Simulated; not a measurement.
The parent structure is Tl in the hcp (Mg type) structure (space group P6_3/mmc, No. 194; a = 3.555 Å, c = 5.516 Å; relaxed with 0.1 eV smearing). Axes: x lies along a and z along c of the hexagonal cell.

Computed with plane-wave PAW DFT at the r2SCAN level (unnamed code 500 eV), no SOC, earlier PAW set.

Strains are applied to the cell, and the atoms keep their fractional positions (the forces left on them are below 0.003 eV/Å).

One change was made to it. Results:

| quantity | base | after |
|---|---|---|
| shortest interatomic distance | 3.438 Å | 3.433 Å |
| energy relative to the base (free energy F) | 0 meV/atom | +0.1 meV/atom |
| band gap | zero | zero |

Name the change that was made.
A. uniaxial strain ε_zz = −1.35 %
B. isotropic strain +3.95 %
C. tensor shear ε_xz = −0.46 %
D. uniaxial strain ε_yy = −0.38 %

D, uniaxial strain ε_yy = −0.38 %. For comparison, the shortest interatomic distance in the other runs: isotropic strain +3.95 % gives 3.574 Å; uniaxial strain ε_zz = −1.35 % gives 3.408 Å; tensor shear ε_xz = −0.46 % gives 3.425 Å.

Whether these cells are dynamically stable was not tested.
